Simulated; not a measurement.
System: spinel HgCr2O4. Method: PBE+U (PAW).

Settings: plane-wave cutoff 500 eV, 8×8×8 k mesh, Fermi–Dirac smearing 0.05 eV, U_eff Cr 3.7 eV, spin-polarised with parallel moments, scalar-relativistic PAW data made under PBE.

Computed at the level's own relaxed cell.

Task: Estimate the volume per atom, lattice constant a and band gap that the calculation returns.

Result: 
- volume per atom = 12.20 Å³/atom
- lattice constant a = 8.808 Å
- band gap = 1.22 eV (on the SCF k mesh)

Note: the magnetic order was assumed, not searched for or taken from measurement; the volume lies 6 % above that of the published cell.

Spin–orbit coupling is not included.

Computed values are for the static lattice.

Computing time: about 9 core-minutes (a rough figure).
